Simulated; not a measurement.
This concerns the strain energy of Ge, cell A over cell B. The value is E(A) − E(B), in meV per atom.

A: Ge (Imma), 4 atoms in the cell, strained: lattice held at the given values, k-point mesh 5×7×8 on the run's own vectors.
```xyz
4
Lattice="6.0685 0.0000 0.0000 0.0000 4.2911 0.0000 0.0000 0.0000 3.7302" Properties=species:S:1:pos:R:3 pbc="T T T"
Ge     0.0571     0.0000     0.0000
Ge     1.4600     2.1455     0.0000
Ge     3.0913     2.1455     1.8651
Ge     4.4943     4.2911     1.8651
```

B: Ge (diamond, Fd-3m), 2 atoms in the cell, k-point mesh 10×10×10 on the run's own vectors.
```xyz
2
Lattice="0.0000 2.8799 2.8799 2.8799 0.0000 2.8799 2.8799 2.8799 0.0000" Properties=species:S:1:pos:R:3 pbc="T T T"
Ge     2.8799     2.8799     2.8799
Ge     4.3199     4.3199     4.3199
```

Computed with an electronic-structure code (plane waves, PAW), the program's default PAW set, cutoff 420 eV, 500 eV for r2SCAN. The structures are at rest with PBE, within the held lattices; other levels are single points on them. Neutral cells; Fermi-Dirac smearing of at most 0.05 eV in the solids, energies taken to zero width. The lattices are those relaxed with PBE or held as stated, so at other levels the solids can be strained, which adds to the spread. A dispersion term (D3(BJ), or D4 for r2SCAN) was computed beside these levels and is taken off wherever the name lacks it. No zero-point or thermal terms. No phonons were computed, so the higher form may be unstable once its symmetry is let go.

Problem. What value does PBE give?

Solution. 92 meV/atom for A less B, so Ge (diamond, Fd-3m) (B) lies lower.

Problem. List the value at the remaining levels and say how far they part.

Solution. 
```json
[
 {"Method": "r2SCAN", "value (meV/atom)": "115", "less PBE": "23"}
]
```

The levels shown span 23 meV/atom, from PBE (92) to r2SCAN (115).

The program is a quantum-chemistry and plane-wave code.
